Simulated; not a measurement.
The starting structures come from a database of crystals and need not be the phases stable at ambient conditions.

 Where the default PAW files enter, the runs use the earlier of the program's two default sets.

```
BaTiO3
1.0
    4.05734     0.00000     0.00000
    0.01802     4.05730     0.00000
    0.00000     0.00000     3.98333
Ba Ti O
1 1 3
Cartesian
  4.06147   4.04347   0.00000
  1.96229   1.95359   1.99166
  0.09668   2.06375   1.99166
  2.06416   0.08752   1.99166
  2.08577   2.07653   0.00000
```

Space group of this cell: Amm2. The cell is taken as given; by r2SCAN its mean pressure is -1.8 GPa.

The current runs along the normal of the first two printed vectors. All runs by the program, plane waves and PAW, without spin-orbit coupling; the base is r2SCAN.

```
run                                                      mean pressure (GPa)  gap (eV)  mid-gap κ (1/Å)
-------------------------------------------------------  -------------------  --------  ---------------
base                                                                    -1.8      2.56            0.290
all lengths scaled by 0.98                                               9.8       [?]            0.293
all lengths scaled by 1.02                                             -10.4       [?]              [?]
lda in place of r2scan                                                  -9.2      2.12            0.265
lengths across the current scaled by 0.98, ions clamped                  5.7      2.68            0.293
lengths across the current scaled by 1.02, ions clamped                 -7.7      2.45            0.287
lengths along the current scaled by 0.97, ions clamped                   3.9       [?]            0.290
lengths along the current scaled by 1.03, ions clamped                  -6.2      2.48            0.288
pbesol in place of r2scan                                               -4.6      2.16            0.267
```

Q: Some entries are withheld; supply them.

A: 
- all lengths scaled by 0.98, gap (eV): 2.73
- all lengths scaled by 1.02, gap (eV): 2.39
- all lengths scaled by 1.02, mid-gap κ (1/Å): 0.285
- lengths along the current scaled by 0.97, ions clamped, gap (eV): 2.64
